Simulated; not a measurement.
Consider a (001) superlattice of 6 layers of ScN and 6 of TiN (both in the rock salt type), in-plane lattice that of ScN strained by -1 %; the cell holds Sc6N12Ti6.

Level of theory: PBE (plane waves to 420 eV, PAW). No spin–orbit coupling; the runs are not spin-polarised. Its k-point mesh 12×12×2, Fermi–Dirac width 0.05 eV.

Task: Predict its period.

Result: 
| Item | Value |
|---|---|
| period | 26.03 Å |
| in-plane lattice vector | 3.158 Å |
| strain of bulk TiN held on this lattice, in plane and along the normal | +5.17 %, then -2.17 % |
| band offsets | not given, since the middle of a layer isn't like its bulk (the averaged potential bends, or planes rumple or pair) |
